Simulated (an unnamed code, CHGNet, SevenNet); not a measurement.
How the lattice parameter a of TiRh (P4/mmm, No. 123) moves with the method

No measured value is used here.

```tsv
level (code)	value (Å)
CHGNet 0.3.0 (CHGNet)	2.989
CHGNet-r²SCAN (CHGNet)	2.977
SevenNet-0 (SevenNet)	2.943
LDA (unnamed code)	2.896
PBE (unnamed code)	2.966
PBEsol (unnamed code)	2.925
r²SCAN (unnamed code)	2.950
```

The unnamed code's density-functional and Hartree–Fock values are scalar-relativistic unless marked +SOC, with PAW data made under PBE.

Machine-learned potentials (CHGNet 0.3.0, CHGNet-r²SCAN, SevenNet-0) are trained on DFT data, which may include these solids.

The unnamed code is an electronic-structure program.
